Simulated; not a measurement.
# Worked example: self-consistent single point of a (100) slab of Ir (cut from hypothetical bcc Ir; 4 atoms in the cell) in the unnamed code

Method of the run: LDA (PW92), default PAW files made with PBE (plane waves; the unnamed code).

This input was run:

Unnamed-code input:
```yaml
# Ir
crystal:
  lattice:
    - [3.047810, 0.000000, 0.000000]
    - [0.000000, 3.047810, 0.000000]
    - [0.000000, 0.000000, 16.571700]
  atoms:
    - { symbol: Ir, position: [0.000000, 0.000000, 0.454021] }
    - { symbol: Ir, position: [0.500000, 0.500000, 0.362063] }
    - { symbol: Ir, position: [0.000000, 0.000000, 0.637937] }
    - { symbol: Ir, position: [0.500000, 0.500000, 0.545979] }
kpoints:
  mp_grid: { grid: [14, 14, 1] }
hamiltonian:
  xc: lda
  pseudopotentials: { kind: paw }
scf:
  occupations: { method: cold, width: 0.02 Ry }
output:
  forces: true
  eigenvalues: true
  stress: true
```

Log, with long lists cut:

```
WARN basis.ecutwfc = 420 eV, the default
WARN dft: RAYON_NUM_THREADS=1 ignored (pool sized by the plan → 1); use --threads N
Pseudopotentials: kind: paw
Pseudopotential: Ir, paw, valence charge 17
Crystal: 4 atoms, lattice volume = 153.937 Å³
Basis set: ecut = 420 eV, 2983 PW (Γ)
Bands: 41, of which v1, the nominal top of the filled ones, is band 34 counted from 1 (33 counted from 0)
Symmetry: 16 space group operations
Space group: P4/nmm (ITA 129), of the structure as read, at distance tolerance 5.4e-5 Å
k-points: 36 of 196
PAW frozen core: Ir, regenerated for the run's functional, and the local potential with it
Initial density: superposition of atomic densities (neutral atoms: chi_scale 0, normalization atom), corrected by the library's trained network
Initial wavefunctions: pseudopotential atomic-orbital guess
Eigensolver: davidson
Functional: x = slater, c = lda
SCF iter   1: F=—  HF=-46647.382824 eV  |F-HF|=—  |Δ(HF+E_count)|=         —  Δρ=1.24e-2  dr2=5.40e-1  ethr=1.77e-3  ⟨swp⟩=7.4  Hψ=6473  notcnv=0
all-band conjugate gradients solve this SCF's bands
preconditioner: auto → LDOS
SCF iter   2: F=—  HF=-46647.374196 eV  |F-HF|=—  |Δ(HF+E_count)|=   8.63e-3  S|Δr|=    0.00e0  Δρ=7.17e-3  dr2=7.71e-2  ethr=7.94e-4  ⟨swp⟩=2.1  Hψ=2150  notcnv=0
SCF iter   3: F=—  HF=-46647.359424 eV  |F-HF|=—  |Δ(HF+E_count)|=   1.48e-2  S|Δr|=    0.00e0  Δρ=2.85e-3  dr2=3.49e-2  ethr=1.13e-4  ⟨swp⟩=2.1  Hψ=2172  notcnv=0
SCF iter   4: F=—  HF=-46647.356597 eV  |F-HF|=—  |Δ(HF+E_count)|=   2.83e-3  S|Δr|=    0.00e0  Δρ=1.18e-3  dr2=7.68e-3  ethr=5.13e-5  ⟨swp⟩=1.1  Hψ=1483  notcnv=0
SCF iter   5: F=—  HF=-46647.356163 eV  |F-HF|=—  |Δ(HF+E_count)|=   4.34e-4  S|Δr|=    0.00e0  Δρ=2.60e-4  dr2=2.06e-4  ethr=1.13e-5  ⟨swp⟩=2.1  Hψ=1880  notcnv=0
SCF iter   6: F=—  HF=-46647.356156 eV  |F-HF|=—  |Δ(HF+E_count)|=   7.04e-6  S|Δr|=    0.00e0  Δρ=5.17e-5  dr2=5.09e-6  ethr=3.03e-7  ⟨swp⟩=2.1  Hψ=2170  notcnv=0
SCF iter   7: F=—  HF=-46647.356255 eV  |F-HF|=—  |Δ(HF+E_count)|=   9.93e-5  S|Δr|=    0.00e0  Δρ=1.34e-5  dr2=1.85e-7  ethr=7.49e-9  ⟨swp⟩=2.5  Hψ=2483  notcnv=0
SCF iter   8: F=-46647.356256 eV  HF=-46647.356256 eV  |F-HF|=1.76e-8  |Δ(HF+E_count)|=   4.60e-7  S|Δr|=    0.00e0  Δρ=5.54e-6  dr2=8.05e-8  ethr=1.47e-10  ⟨swp⟩=10.3  Hψ=7042  notcnv=0
SCF 1 converged in 8 iterations: F = -46647.356256 eV  dr2 = 8.05e-8
SCF converged after 8 iterations
Stability not checked (fill_not_monotonic)
Free energy (F): -46647.356256 eV
Harris-Foulkes:  -46647.356256 eV  (|F-HF|=1.76e-8)
Internal energy: -46647.346385 eV  (E = F + TS)
E sigma→0 (E₀):  -46647.352966 eV
Entropy (-TS):   -0.009870 eV (-2.468 meV/atom)
Fermi energy:    5.657221 eV
--- Per-component energies (eV) ---
  E_band       = -1640.648701
  E_kinetic    = 2486.856734
  E_local      = -54849.296071  (includes V_loc(G=0)·N_el)
  E_nonlocal   = 323.693678
  E_hartree    = 26270.808810
  E_xc         = -1057.628071
  E_vxc        = -1189.015142  (∫ρ·V_xc dr)
  E_paw        = -35814.199930  (= ΣΔE_a)
  E_vpaw       = -954.565214  (= ΣTr[D̂ρ^β])
  E_aug_tail   = 0.000197  (compensation charges beyond the density's cutoff)
  E_ewald      = 15990.771859
  E_core_change = 1.646409  (= ΣΔE_core)
  E_smearing   = -0.009870  (= −TS)
  E_closure    = -0.000000  (closes the sum)
  Σ components = -46647.356256   (vs F -46647.356256, Δ=0.00e0)
--- Forces (eV/Å), atoms counted from 1 ---
  atom   1  Ir     0.00000000     0.00000000    -0.71885735
  atom   2  Ir     0.00000000     0.00000000     0.74134925
  atom   3  Ir     0.00000000     0.00000000    -0.74134925
  atom   4  Ir     0.00000000     0.00000000     0.71885735
  max |Σ_I F_I| component: 1.11e-16 eV/Å
--- Stress (GPa, compression-positive) ---
       -9.933428       0.000000       0.000000
        0.000000      -9.933428       0.000000
        0.000000       0.000000      -2.387265
  P = ⅓ Tr σ = -7.4180 GPa (-74.180 kbar)
  The stress holds the Pulay correction. Without it, at fixed plane waves, as pw.x and ABINIT print it: P = -7.4325 GPa
--- Band table (eV; the first three rows and the last of 36) ---
  k-point 0: bands = ["-86.8874", "-86.8229", "-86.1230", "-86.1229", "-43.7981", "-43.7890", "-43.7890", "-43.5364", "-43.5056", "-43.5056", "-42.8891", "-42.8891", "-42.8788", "-42.8788", "-42.8046", "-42.7721", "-3.9617", "-1.4097", "-0.9632", [...]
  k-point 1: bands = ["-86.8863", "-86.8234", "-86.1229", "-86.1228", "-43.8026", "-43.7998", "-43.7839", "-43.5333", "-43.5088", "-43.5070", "-42.8920", "-42.8897", "-42.8861", "-42.8803", "-42.8005", "-42.7722", "-3.8523", "-1.3539", "-0.8911", [...]
  k-point 2: bands = ["-86.8831", "-86.8250", "-86.1225", "-86.1224", "-43.8274", "-43.8164", "-43.7688", "-43.5274", "-43.5164", "-43.5114", "-42.9047", "-42.8998", "-42.8915", "-42.8843", "-42.7908", "-42.7726", "-3.5351", "-1.2358", "-0.6681", [...]
  k-point 35: bands = ["-86.8455", "-86.8455", "-86.1163", "-86.1163", "-43.9725", "-43.9725", "-43.6196", "-43.6196", "-43.5949", "-43.5949", "-42.9786", "-42.9786", "-42.9517", "-42.9517", "-42.7963", "-42.7963", "-0.9782", "-0.9782", "0.2842", [...]
```

The run converged in 8 iterations.

The starting cell was generated: these elements placed on a structure prototype, without a prior relaxation; it is bcc, a hypothetical phase here, since real iridium is fcc. The slab is cut from that crystal, and its faces are unrelaxed. Spin-orbit coupling is off. Spin polarisation is off.
